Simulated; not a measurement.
Starting structure for a constructed model of the (110) surface of bcc Mo, a layer of Ga in place of the third plane (bottom of the slab: a bare face, its two planes held).

```xyz
6
Lattice="2.7373 0.0000 0.0000 -0.9124 2.5808 0.0000 0.0000 0.0000 27.0000" Properties=species:S:1:pos:R:3 pbc="T T T"
Mo     0.9124     1.2904     8.1044
Mo     0.0000     0.0000    10.3394
Mo     0.9124     1.2904    12.5745
Ga     0.0000     0.0000    14.6175
Mo     0.9124     1.2904    16.6606
Mo     0.0000     0.0000    18.8956
```

The numbers are results of PBE (plane waves to 420 eV, PAW), not measurements.

Set-up: 6 atoms, 10.8 Å thick at the start with caps and adatoms (thin: gaps and levels are the slab's own); mesh 14x14x1; 0.1 eV smearing; dipole correction on; 2 atoms held, the rest relaxed; held to the start's symmetry, so lower structures may exist; no spin, no spin-orbit, no U. Held atoms (counted from 1): 1, 2.

### Question
Which atoms move most when this structure relaxes, how far, and what energy is gained?

### Answer
the energy falls by 0.19 eV. In PBE it is, or lies within 0.01 eV a 1x1 cell of, the lowest of the 2 structures of its composition computed so far; most other places for the Ga, and larger cells, were not tried. Moves over a fifth of the largest (Å, atoms counted from 1):

| atom | Δx | Δy | Δz |
|---|---|---|---|
| Mo5 | 0.00 | 0.00 | 0.28 |
| Mo6 | 0.00 | 0.00 | 0.16 |
| Ga4 | 0.00 | 0.00 | 0.11 |

Path of the relaxation:

| step | E − E_final (eV) | largest force component (eV/Å) |
|---|---|---|
| 1 | 0.191 | 1.782 |
| 2 | 0.069 | 0.961 |
| 3 | 0.001 | 0.168 |
| 4 | 0.000 | 0.020 |
| 5 | 0.000 | 0.020 |
| 6 | 0.000 | 0.001 |
